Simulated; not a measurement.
# Effect of one layer a cell, next layer shifted by [0, 1/2], start Ama2 on SnS

Start from SnS in the GeS type structure (space group Pnma, No. 62; a = 11.184 Å, b = 3.957 Å, c = 4.441 Å; layered, stacked along the Cartesian x axis).

The change: the layers are restacked (one layer a cell, next layer shifted by [0, 1/2], start Ama2; a/√3 is a third of the long diagonal of a hexagonal layer's cell, and shifts in brackets are in units of the in-plane vectors) and relaxed.

Level of theory: r2SCAN+rVV10, no spin-orbit coupling. Settings: 8×8×8 k-points, 0.05 eV Fermi–Dirac smearing, for the changed cell.

```json
[
 {"quantity": "volume per atom", "base": "24.57 Å³", "changed": "24.43 Å³", "shift": "-0.14 Å³"},
 {"quantity": "density", "base": "5.10 g/cm³", "changed": "5.12 g/cm³", "shift": "+0.030 g/cm³"},
 {"quantity": "shortest interatomic distance", "base": "2.636 Å", "changed": "2.585 Å", "shift": "-0.051 Å"},
 {"quantity": "energy relative to the base (σ→0)", "base": "0 meV/atom", "changed": "+20 meV/atom", "shift": "+20 meV/atom"},
 {"quantity": "band gap", "base": "1.02 eV", "changed": "0.45 eV", "shift": "-0.57 eV"},
 {"quantity": "gap character (in this cell's own zone, which can be folded)", "base": "–", "changed": "indirect, F₀ → Y", "shift": "–"}
]
```

Stability against distortions was not tested. Labels are those of the standard path for the cell's own space group.
